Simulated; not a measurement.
The starting structures come from a database of crystals and need not be the phases stable at ambient conditions.

**Evanescent states of BeTe (P6_3mc, wurtzite, not sure to be the ambient phase, 4 atoms a cell, 22.8 Å³ an atom) along the normal of (110)**

These are r2SCAN (plane waves, PAW) values and carry that method's errors.

No gap correction and no spin-orbit coupling.

Energies count from the valence-band top; κ is the least over a 6×6 mesh across the current.

| E (eV) | κ (1/Å) | where |
|---|---|---|
| 0.07 | 0.052 | Γ |
| 0.20 | 0.089 | Γ |
| 0.33 | 0.112 | Γ |
| 0.46 | 0.130 | Γ |
| 0.58 | 0.144 | Γ |
| 0.71 | 0.156 | Γ |
| 0.84 | 0.166 | Γ |
| 0.97 | 0.174 | Γ |
| 1.10 | 0.181 | Γ |
| 1.24 | 0.187 | Γ |
| 1.36 | 0.192 | Γ |
| 1.50 | 0.185 | Γ |
| 1.62 | 0.176 | Γ |
| 1.75 | 0.165 | Γ |
| 1.89 | 0.153 | Γ |
| 2.02 | 0.140 | Γ |
| 2.15 | 0.124 | Γ |
| 2.27 | 0.105 | Γ |
| 2.40 | 0.080 | Γ |
| 2.54 | 0.042 | Γ |

Q: How thick must the barrier be to attenuate the transmission by 10^6 when the electrodes' Fermi level lies at 0.07 eV, and what attenuation does that film give at 1.50 eV?

A: d = 6 ln 10 / (2 × 0.052) = 132.8 Å. At 1.50 eV it gives 6 × 0.185/0.052 = 21.3 decades.
